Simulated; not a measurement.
Start of a relaxation of (GaP)9/(InP)11 zinc blende (001) superlattice on GaP:

```xyz
40
Lattice="3.8939 0.0000 0.0000 0.0000 3.8939 0.0000 0.0000 0.0000 59.2527" Properties=species:S:1:pos:R:3 pbc="T T T"
Ga     0.0000     0.0000     0.0000
P      1.9469     0.0000     1.3762
Ga     1.9469     1.9469     2.7525
P      0.0000     1.9469     4.1287
Ga     0.0000     0.0000     5.5049
P      1.9469     0.0000     6.8811
Ga     1.9469     1.9469     8.2574
P      0.0000     1.9469     9.6336
Ga     0.0000     0.0000    11.0098
P      1.9469     0.0000    12.3860
Ga     1.9469     1.9469    13.7623
P      0.0000     1.9469    15.1385
Ga     0.0000     0.0000    16.5147
P      1.9469     0.0000    17.8910
Ga     1.9469     1.9469    19.2672
P      0.0000     1.9469    20.6434
Ga     0.0000     0.0000    22.0196
P      1.9469     0.0000    23.3959
In     1.9469     1.9469    24.9632
P      0.0000     1.9469    26.5305
In     0.0000     0.0000    28.0978
P      1.9469     0.0000    29.6651
In     1.9469     1.9469    31.2324
P      0.0000     1.9469    32.7997
In     0.0000     0.0000    34.3670
P      1.9469     0.0000    35.9343
In     1.9469     1.9469    37.5016
P      0.0000     1.9469    39.0689
In     0.0000     0.0000    40.6362
P      1.9469     0.0000    42.2035
In     1.9469     1.9469    43.7708
P      0.0000     1.9469    45.3381
In     0.0000     0.0000    46.9054
P      1.9469     0.0000    48.4727
In     1.9469     1.9469    50.0400
P      0.0000     1.9469    51.6073
In     0.0000     0.0000    53.1746
P      1.9469     0.0000    54.7419
In     1.9469     1.9469    56.3092
P      0.0000     1.9469    57.8765
```

Computed with PBE (plane waves to 420 eV, PAW). Scalar-relativistic, without spin–orbit coupling. Its k-point mesh 6×6×1, Fermi–Dirac width 0.01 eV.

Held fixed: cell quantities a, b, angles; free forces relaxed under 0.02 eV/Å.

**Question.** What does it relax into, and how much energy is released?

**Answer.** The energy falls by 0.128 eV, and the end has space group P-4m2, which the start had and the run cannot lower.

```xyz
40
Lattice="3.8939 0.0000 0.0000 0.0000 3.8939 0.0000 0.0000 0.0000 60.0551" Properties=species:S:1:pos:R:3 pbc="T T T"
Ga     0.0000     0.0000     0.1431
P      1.9469     0.0000     1.5211
Ga     1.9469     1.9469     2.8975
P      0.0000     1.9469     4.2743
Ga     0.0000     0.0000     5.6509
P      1.9469     0.0000     7.0278
Ga     1.9469     1.9469     8.4047
P      0.0000     1.9469     9.7818
Ga     0.0000     0.0000    11.1589
P      1.9469     0.0000    12.5360
Ga     1.9469     1.9469    13.9131
P      0.0000     1.9469    15.2900
Ga     0.0000     0.0000    16.6669
P      1.9469     0.0000    18.0435
Ga     1.9469     1.9469    19.4203
P      0.0000     1.9469    20.7967
Ga     0.0000     0.0000    22.1747
P      1.9469     0.0000    23.5376
In     1.9469     1.9469    25.1553
P      0.0000     1.9469    26.7570
In     0.0000     0.0000    28.3607
P      1.9469     0.0000    29.9644
In     1.9469     1.9469    31.5681
P      0.0000     1.9469    33.1714
In     0.0000     0.0000    34.7747
P      1.9469     0.0000    36.3778
In     1.9469     1.9469    37.9807
P      0.0000     1.9469    39.5836
In     0.0000     0.0000    41.1865
P      1.9469     0.0000    42.7893
In     1.9469     1.9469    44.3922
P      0.0000     1.9469    45.9951
In     0.0000     0.0000    47.5982
P      1.9469     0.0000    49.2015
In     1.9469     1.9469    50.8049
P      0.0000     1.9469    52.4086
In     0.0000     0.0000    54.0122
P      1.9469     0.0000    55.6159
In     1.9469     1.9469    57.2176
P      0.0000     1.9469    58.8353
```
